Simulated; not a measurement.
A structure of WS2 on WS2 (WS2 trigonal-prismatic (1H); facing atoms over hollows or bridges) off equilibrium:

```xyz
6
Lattice="3.1594 0.0000 0.0000 -1.5797 2.7361 0.0000 0.0000 0.0000 27.5800" Properties=species:S:1:pos:R:3 pbc="T T T"
S      1.5797     0.9120     9.0000
W      0.0000     1.8241    10.5700
S      1.5797     0.9120    12.1400
S      1.3164     2.2801    15.4400
W     -0.2633     1.3680    17.0100
S      1.3164     2.2801    18.5800
```

The numbers are results of PBE+D3(BJ) (plane waves to 420 eV, PAW), not measurements. Spin–orbit coupling is left out. Its k-point mesh 12×12×1, Fermi–Dirac width 0.01 eV. A dipole correction is on.

What forces act on the atoms (eV/Å, in the order given)?


```
atom      Fx      Fy      Fz
----  ------  ------  ------
S1    -0.001  -0.001  -0.115
W2     0.004  -0.004   0.054
S3     0.003  -0.018   0.132
S4    -0.003   0.018  -0.132
W5    -0.004   0.004  -0.054
S6     0.001   0.001   0.115
```
